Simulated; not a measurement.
Given:

End structure of the (001) surface of TaAs in its 1x1 cell (cut with top plane As, bottom plane Ta), outermost plane spacing 0.97 Å in the ideal cut:

```yaml
crystal:
  lattice:
    - [3.46288, 0.00000, 0.00000]
    - [0.00000, 3.46288, 0.00000]
    - [0.00000, 0.00000, 32.00000]
  atoms:
    - { symbol: Ta, position: [0.00000, 0.50000, 0.26014] }
    - { symbol: As, position: [0.50000, 0.00000, 0.28385] }
    - { symbol: Ta, position: [0.00000, 0.00000, 0.34652] }
    - { symbol: As, position: [0.50000, 0.50000, 0.37682] }
    - { symbol: Ta, position: [0.50000, 0.00000, 0.43825] }
    - { symbol: As, position: [0.00000, 0.50000, 0.46849] }
    - { symbol: Ta, position: [0.50000, 0.50000, 0.52993] }
    - { symbol: As, position: [0.00000, 0.00000, 0.56035] }
    - { symbol: Ta, position: [0.00000, 0.50000, 0.62174] }
    - { symbol: As, position: [0.50000, 0.00000, 0.65272] }
    - { symbol: Ta, position: [0.00000, 0.00000, 0.71420] }
    - { symbol: As, position: [0.50000, 0.50000, 0.74699] }
```

Slab: 12 atoms, As6Ta6, 15.6 Å thick at the start; k 11x11x1, smearing 0.1 eV, dipole-corrected; all atoms relaxed; start symmetry kept, larger cells not searched; no spin, no spin-orbit, no U.

Task: What work function of the top face does PBE run with an electronic-structure code give?

Result: 5.19 eV

Task: Predict the surface energy (mean of two unlike faces) from PBE.

Result: 2.12 J/m²
